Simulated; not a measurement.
## PBE against PBEsol: NbAs, uniaxial strain ε_yy = +0.84 %

Start from NbAs (space group I4_1md, No. 109; a = 3.474 Å, c = 11.749 Å; relaxed with 0.1 eV smearing). Axes: x, y, z lie along a, b, c of the conventional cell.

(Cell as relaxed with PBE.)

Levels (PAW): PBE (420 eV, no spin-orbit coupling); PBEsol (420 eV, no spin-orbit coupling).

Each level relaxes its own structure.

```tsv
base	PBE	PBEsol
volume per atom	17.72 Å³	17.14 Å³
lattice parameter a	3.474 Å	3.440 Å
band gap	zero	zero
```

It is then changed as follows: the cell is stretched by 0.84 % along y with no lateral relaxation, atoms relaxed at fixed cell.

| quantity | PBE | PBEsol |
|---|---|---|
| energy relative to the base (free energy F) | +1.0 meV/atom | +1.1 meV/atom |
| band gap | zero | zero |
| stress (xx, yy, zz, yz, xz, xy; compression positive) | (-1.1, -2.2, -0.9, 0.0, 0.0, 0.0) GPa | (-1.2, -2.4, -1.0, 0.0, 0.0, 0.0) GPa |
| shortest interatomic distance | 2.636 Å | 2.607 Å |

PBE's shortest interatomic distance lies 0.0283 Å above PBEsol's (1.1 %); the two agree on the band gap. Neither level is exact; PBEsol is the comparison here, not a measurement.

Whether these cells are dynamically stable was not tested. The final runs are not spin-polarised. The zero or small gap of NbAs can change with the level of theory.
